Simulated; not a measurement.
**KCl: strain along the normal**

KCl (rock salt, Fm-3m, 30.411 Å³/atom at rest) under an equal strain ε in the (111) plane with the normal axis free, as in a coherent film. PBEsol in a plane-wave DFT program (PAW, default set), 420 eV, 9×9×9 Γ-centred mesh, Fermi-Dirac smearing 0.05 eV; ions are relaxed within the symmetry of each cell.

Here s stands for strain and y for normal strain.

| strain (%) | normal strain (%) |
|---|---|
| -1.25 | 1.32 |
| -0.83 | 0.89 |
| -0.42 | 0.47 |
| 0.00 | 0.00 |
| 0.42 | -0.41 |
| 0.83 | -0.84 |
| 1.25 | -1.29 |
| 2.50 | ? |

Fit y of the 7 rows that show it with a straight line. Means: s 0, y 0.020. About the means, the sum of products is -5.0680 and the sum of squares of s is 4.8556; the slope is their ratio. Least squares gives y = 0.020 - 1.0437·s. Residuals (row less fit): -0.005, 0.004, 0.012, -0.020, 0.008, 0.006, -0.005; standard error 0.012 (degrees of freedom: 5). The slope, -1.04 ± 0.01, is the elastic response of the normal axis.

Predict the withheld y at s = 2.50 from the fit, and compare with the calculation.

y = 0.020 - 1.0437 × 2.50 = -2.589%. The calculation gives -2.65%, 0.061% below the prediction (1.5 % of the range of y with this row included). The row lies outside the fitted rows, so this is an extrapolation. From the scatter of the fitted rows alone, a prediction at this place has a standard error of 0.019%, so the miss is 3.2 times that.

The miss comes from a slight curvature: the slope steepens towards tension. The row at zero strain is the reference cell itself, which kept a pressure of about 0.009 GPa, so it lies slightly below the smooth curve through the strained cells. This offset, not physics, gives the fit its intercept and most of its scatter. Rows are the converged runs of the series near zero and its far end; series whose fitted rows scatter by over a few per cent of the range, as at a crossing or softening among them, aren't shown in this form. Most that stay on the fit to the last digits aren't either.
